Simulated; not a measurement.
Step 2 of the relaxation of O interstitial in bixbyite In2O3, charge 0: positions (Å) and forces (eV/Å). Method: PBE, PAW (plane waves to 420 eV). 2×2×2 Γ-centred k-points, spin-polarised from a moment of 2 μB. The relaxation began from the geometry relaxed at the charge before, with small random moves. Other starts of this defect can end lower.

```
81
Lattice="10.2897 0.0000 0.0000 0.0000 10.2897 0.0000 0.0000 0.0000 10.2897" Properties=species:S:1:pos:R:3:forces:R:3 pbc="T T T"
In     0.0137     2.6010     4.8082    0.0214   -0.1060   -0.0168
In     0.0229     2.5943     9.9433    0.0079    0.1116    0.0128
In    -0.0241     7.7864     0.3291    0.0597   -0.1971    0.1207
In     0.0285     7.7169     5.4921    0.0140    0.0339    0.0045
In     0.3462    -0.0302     7.7750    0.0446    0.0593   -0.2140
In     0.3523     5.1700     2.5643    0.0275   -0.0615    0.0354
In     2.5807     0.3475     5.1662   -0.1171    0.0699   -0.0732
In     2.5785     2.5871     2.5735    0.0278   -0.1110    0.0779
In     2.5800     2.5746     7.7222   -0.0278   -0.0623   -0.0354
In     2.5850     4.7899     0.0123    0.0838    0.1210   -0.0071
In     2.5977     5.4911     5.1419   -0.0026   -0.0410    0.0008
In     2.5706     7.7073     2.5759    0.0198    0.1557   -0.0813
In     2.6353     7.6987     7.6987    0.1115   -0.0534   -0.0957
In     2.6039     9.9363     0.0123    0.0286    0.0832    0.0540
In     4.8074     0.0135     2.5886   -0.0658   -0.0730   -0.0277
In     4.8355     5.1510     7.7471    0.0398   -0.0037   -0.0058
In     5.1652     2.5528     0.3622    0.0292    0.0911   -0.0447
In     5.1386     2.5987     5.4821   -0.0058    0.0061   -0.0030
In     5.1583     7.7457     4.8371   -0.0281   -0.0298    0.0127
In     5.1416     7.6829     9.9799   -0.1007    0.0344    0.0587
In     5.4967     0.0352     7.7208   -0.0952   -0.0312   -0.0071
In     5.4941     5.1409     2.5974    0.0092   -0.0033   -0.0210
In     7.7763     0.3257    -0.0210   -0.1980    0.1471    0.0271
In     7.7274     2.5782     2.5668    0.0769   -0.0162   -0.0298
In     7.6890     2.6338     7.7027   -0.0424    0.1353   -0.0785
In     7.7400     4.8412     5.1535    0.0345    0.0065    0.0192
In     7.7265     5.4892     0.0270   -0.0446   -0.0539    0.0123
In     7.7126     7.6986     2.6246   -0.1389   -0.0903    0.1996
In     7.8267     7.8360     7.8330   -0.1543   -0.1615   -0.2018
In     7.6910     9.9831     5.1415    0.0753   -0.0009   -0.0864
In     9.9614     0.0185     2.6237   -0.0937    0.0005   -0.2288
In     9.9809     5.1462     7.6969   -0.0598   -0.0743   -0.0055
O      1.1559     1.5954     6.3450   -0.0609    0.0023    0.1368
O      1.1544     3.5628     1.2195   -0.1035   -0.0393   -0.0886
O      1.1455     6.7413     3.9374    0.0012   -0.0135   -0.0095
O      1.3379     8.6035     9.1080   -0.1747    0.0825   -0.0170
O      1.2183     1.1494     3.5565    0.0783    0.0356    0.0462
O      1.2362     4.0153     8.6988   -0.0012   -0.0573    0.0437
O      1.2532     6.2717     6.7201   -0.0139    0.0128    0.0202
O      1.1760     9.1586     1.5704    0.0596    0.0494    0.1168
O      1.5734     1.1827     9.1594    0.1301   -0.0030    0.0599
O      1.5963     3.9449     4.0144    0.0155    0.0489   -0.0390
O      1.5992     6.3554     1.1428   -0.0432    0.0237   -0.0482
O      1.6087     9.0810     6.3104   -0.0318   -0.0294    0.0398
O      3.5672     1.2070     1.1390   -0.0381    0.0584    0.0212
O      3.5752     3.9455     6.2920   -0.0044    0.0162    0.0168
O      3.5968     6.3277     9.1688   -0.0102    0.0021   -0.0095
O      3.5418     9.0795     4.0165    0.0442    0.0590    0.0502
O      3.9375     1.1508     6.7423    0.0376   -0.0350    0.0005
O      3.9527     4.0101     1.6012   -0.0559   -0.0380   -0.0231
O      3.9511     6.2932     3.5773   -0.0026   -0.0218   -0.0046
O      3.9716     9.1559     8.7049   -0.1314   -0.0256   -0.0098
O      4.0023     1.6030     3.9369    0.0677   -0.0341    0.0400
O      4.0332     3.5372     9.0899   -0.0518    0.0061    0.0041
O      4.0480     6.7266     6.3682    0.0454    0.0220   -0.0185
O      4.0023     8.7060     1.2300    0.0793   -0.0942    0.0256
O      6.3127     1.6041     9.0791    0.0489   -0.0734    0.0604
O      6.2962     3.5718     3.9418   -0.0052    0.0228    0.0272
O      6.2777     6.7153     1.2543   -0.0089    0.0562   -0.0493
O      6.3122     8.7367     6.4012    0.0546   -0.0422    0.0447
O      6.3689     1.1417     1.6076   -0.0132   -0.0522   -0.0762
O      6.3659     4.0495     6.7256   -0.0293    0.0138    0.0010
O      6.4076     6.3065     8.7288    0.0078    0.0470   -0.0154
O      6.3360     9.1624     3.5996    0.0233    0.0279   -0.0436
O      6.7156     1.2559     6.2663    0.0483   -0.0100    0.0154
O      6.7439     3.9333     1.1449    0.0042    0.0034   -0.0146
O      6.7373     6.3735     4.0448   -0.0198   -0.0253    0.0262
O      6.5935     9.1030     9.2191    0.2222    0.1118    0.0445
O      8.7117     1.2367     4.0080   -0.0504    0.0213    0.0259
O      8.7072     3.9560     9.1567    0.0549   -0.0100   -0.0077
O      8.7302     6.4052     6.3180   -0.0356    0.0255    0.0128
O      8.6066     9.1174     1.3366    0.1313   -0.0076   -0.1685
O      9.1110     1.3332     8.5963    0.0375   -0.2987    0.0082
O      9.0845     4.0296     3.5420    0.0381    0.0093    0.0163
O      9.0828     6.3091     1.6026    0.0205    0.0744   -0.0890
O      9.1135     9.2177     6.6050    0.0352    0.0392    0.1905
O      9.1625     1.5802     1.1567    0.0413   -0.0043    0.2562
O      9.1590     3.6052     6.3378    0.0394   -0.0518   -0.0052
O      9.2163     6.6217     9.1056    0.0370    0.1427    0.1055
O      9.1668     8.7122     3.9630   -0.0570   -0.0285   -0.0500
O     -1.1169    -1.0883     9.1825    0.0023    0.0952   -0.0414
```

The cell's energy here lies 0.076 eV above the relaxed end, reached after 13 steps.
